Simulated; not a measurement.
A set of cells, compared by their size of the site moment on Os.

Cell A: a sheet of composition Os, 1 atom, square cell of 2.42 Å (5.9 Å²), symmetry P4/mmm, 0.0 Å thick under 16 Å of vacuum, in-plane vectors relaxed; planes from bottom to top: Os; a model cell; spin state with PBE: no moments, k-point mesh 24×24×1.
```
CELL_PARAMETERS angstrom
      2.42449     0.00000     0.00000
      0.00000     2.42449     0.00000
      0.00000     0.00000    16.00000
ATOMIC_POSITIONS crystal
  Os 0.00000 0.00000 0.50000
```

Cell B: a sheet of composition Os3, 3 atoms, hexagonal cell of 4.87 Å (20.6 Å²), symmetry P6/mmm, 0.0 Å thick under 16 Å of vacuum, in-plane vectors relaxed; planes from bottom to top: Os3, all atoms in one plane; a model cell; spin state with PBE: parallel moments, net moment 1.4 μB a cell, k-point mesh 18×18×1.
```
Os
1.0
    4.87498     0.00000     0.00000
   -2.43749     4.22186     0.00000
    0.00000     0.00000    16.00000
Os
3
Direct
  0.50000   0.00000   0.50000
  0.00000   0.50000   0.50000
  0.50000   0.50000   0.50000
```

Cell C: a sheet of composition Os, 1 atom, hexagonal cell of 2.56 Å (5.7 Å²), symmetry P6/mmm, 0.0 Å thick under 16 Å of vacuum, in-plane vectors relaxed; planes from bottom to top: Os; a model cell; spin state with PBE: net moment 0.6 μB a cell, k-point mesh 30×30×1.
```yaml
crystal:
  lattice:
    - [2.56044, 0.00000, 0.00000]
    - [-1.28022, 2.21741, 0.00000]
    - [0.00000, 0.00000, 16.00000]
  atoms:
    - { symbol: Os, position: [0.00000, 0.00000, 0.50000] }
```

Computed with an electronic-structure code (plane waves, PAW), the program's default PAW set, cutoff 500 eV. The structures are at rest with PBE; other levels are single points on them. Neutral cells; Fermi-Dirac smearing of at most 0.10 eV in the solids, energies taken to zero width. The lattices are those relaxed with PBE, so at other levels the solids can be strained. Spin-orbit coupling is left out. No search over spin orders was made beyond those shown. A dispersion term ran beside these levels; it doesn't touch the electrons. Spin density integrated in a sphere around each atom; mean over the atoms, with the range where they differ.

Values (μB):

| system | r2SCAN |
|---|---|
| A | 0.00 |
| B | 0.54 |
| C | 0.53 |

With r2SCAN the value is lowest for A, which has no moment; B and C are too close to rank.

The program is an electronic-structure code.
